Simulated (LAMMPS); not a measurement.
One boundary with several potentials: a symmetric tilt boundary about [1-10] in Ni (fcc), boundary plane (552) of one grain on (-5-52) of the other, Σ27.

Models:
- EAM-type CuNi.eam.alloy: classical force field (static), pair style eam/alloy, file CuNi.eam.alloy (LAMMPS); Onat and Durukanoglu, J Phys Cond Matt, 26, 035404 (2014)
- EAM-type NiAlH_jea.eam.alloy: classical force field (static), pair style eam/alloy, file NiAlH_jea.eam.alloy (LAMMPS); Moody and Baskes, Modell Sim Mater Sci Eng, 3, 289-307 (1995)
- EAM-type smf7: classical force field (static), pair style eam, the elements' _smf7.eam files (smf7) (LAMMPS); Foiles, Phys Rev B 32, 7685 (1985)
- EAM-type universal-3 set of Foiles, Baskes and Daw: classical force field (static), pair style eam, the elements' _u3.eam files (universal-3 set of Foiles, Baskes and Daw) (LAMMPS); Foiles et al, Phys Rev B, 33, 7983 (1986)

```
potential                                              energy  excess volume  lattice constant
--------------------------------------------------  ---------  -------------  ----------------
EAM-type CuNi.eam.alloy                             1.12 J/m²         0.24 Å           3.520 Å
EAM-type NiAlH_jea.eam.alloy                        1.11 J/m²         0.39 Å           3.520 Å
EAM-type smf7                                       1.32 J/m²         0.23 Å           3.520 Å
EAM-type universal-3 set of Foiles, Baskes and Daw  1.23 J/m²         0.26 Å           3.520 Å
```

Caution (rows EAM-type CuNi.eam.alloy; EAM-type NiAlH_jea.eam.alloy): the lowest energy was reached by under three starts, so a lower structure may have been missed.
